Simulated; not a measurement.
Results of r²SCAN (plane waves, PAW) for TeO2 (Pbca, No. 61).

Settings: plane-wave cutoff 560 eV, 6×6×4 k mesh (along the axes of the cell as run), Fermi–Dirac smearing 0.01 eV, scalar-relativistic PAW data made under PBE.

Cell (relaxed at this level):

```
CELL_PARAMETERS angstrom
      5.50304     0.00000     0.00000
      0.00000     5.61549     0.00000
      0.00000     0.00000    12.36941
ATOMIC_POSITIONS crystal
  Te 0.02636 0.37980 0.11560
  Te 0.47364 0.87980 0.11560
  Te 0.52636 0.12020 0.88440
  Te 0.52636 0.37980 0.38440
  Te 0.47364 0.62020 0.61560
  Te 0.02636 0.12020 0.61560
  Te 0.97364 0.87980 0.38440
  Te 0.97364 0.62020 0.88440
  O  0.63589 0.16936 0.02846
  O  0.86411 0.66936 0.02846
  O  0.13589 0.33064 0.97154
  O  0.13589 0.16936 0.47154
  O  0.86411 0.83064 0.52846
  O  0.63589 0.33064 0.52846
  O  0.36411 0.66936 0.47154
  O  0.36411 0.83064 0.97154
  O  0.21887 0.08566 0.16387
  O  0.28113 0.58566 0.16387
  O  0.71887 0.41434 0.83613
  O  0.71887 0.08566 0.33613
  O  0.28113 0.91434 0.66387
  O  0.21887 0.41434 0.66387
  O  0.78113 0.58566 0.33613
  O  0.78113 0.91434 0.83613
```

Q: Predict the bulk modulus, band gap and pressure derivative B′ of the bulk modulus.

A: 
- bulk modulus: 25.1 GPa
- band gap: 2.70 eV
- pressure derivative B′ of the bulk modulus: 10.5

Note: the bulk modulus comes from volumes at which shape and atoms were relaxed.

Spin–orbit coupling is not included.

The computed numbers hold no vibrational or temperature effects.
